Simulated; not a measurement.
# AlN, response to strain

The parent structure is AlN in the wurtzite structure (space group P6_3mc, No. 186; a = 3.130 Å, c = 5.018 Å). Axes: x lies along a and z along c of the hexagonal cell.

Strains are applied to the cell and any free atomic positions relax.

Calculations: PBE (plane waves to 420 eV, PAW, spin-orbit coupling left out).

Notes on the quantities. energy relative to the base: free energy F.

```tsv
change	band gap	energy relative to the base	electron mass	shortest interatomic distance
base	4.03 eV	0 meV/atom	–	3.595 bohr
uniaxial strain ε_xx = +0.60 %	3.97 eV	+0.4 meV/atom	0.29 mₑ along x, 0.29 mₑ along y, 0.28 mₑ along z (at Γ)	3.601 bohr
uniaxial strain ε_xx = +1.20 %	3.90 eV	+1.7 meV/atom	0.29 mₑ along x, 0.29 mₑ along y, 0.28 mₑ along z (at Γ)	3.607 bohr
uniaxial strain ε_xx = +1.80 %	3.84 eV	+3.9 meV/atom	0.28 mₑ along x, 0.29 mₑ along y, 0.28 mₑ along z (at Γ)	3.612 bohr
uniaxial strain ε_xx = +2.40 %	3.77 eV	+6.8 meV/atom	0.28 mₑ (at Γ)	3.617 bohr
uniaxial strain ε_xx = +3.00 %	3.70 eV	+11 meV/atom	0.28 mₑ (at Γ)	3.622 bohr
```

Effective masses come from finite differences of ±0.01 Å⁻¹. Stability against distortions was not tested.

The program is an electronic-structure code.
